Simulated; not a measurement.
Consider Ag in the fcc (Cu type) structure (space group Fm-3m, No. 225; relaxed with 0.1 eV smearing).

```
CELL_PARAMETERS angstrom
      0.00000     2.07416     2.07416
      2.07416     0.00000     2.07416
      2.07416     2.07416     0.00000
ATOMIC_POSITIONS crystal
  Ag 0.00000 0.00000 0.00000
```

Cartesian axes are those of the cell as printed.

Method: PBE (PAW, spin-orbit coupling left out).

For the base:

Pressure: 0.0 GPa
Shortest interatomic distance: 2.933 Å

Perturbation: compressive biaxial strain of 2.50 % in the plane normal to [001], as in epitaxy on a mismatched substrate; the out-of-plane cell vector and the atoms relax.

**Question.** What happens to the out-of-plane strain, pressure, energy relative to the base and shortest interatomic distance?

**Answer.** The out-of-plane strain amounts to +3.63 %; the pressure (mean of the normal stresses, compression positive) goes from zero to 1.5 GPa; the energy increases by 5.9 meV/atom; the shortest interatomic distance falls by 0.073 Å, from 2.933 Å to 2.860 Å.

No phonon test of stability was made.
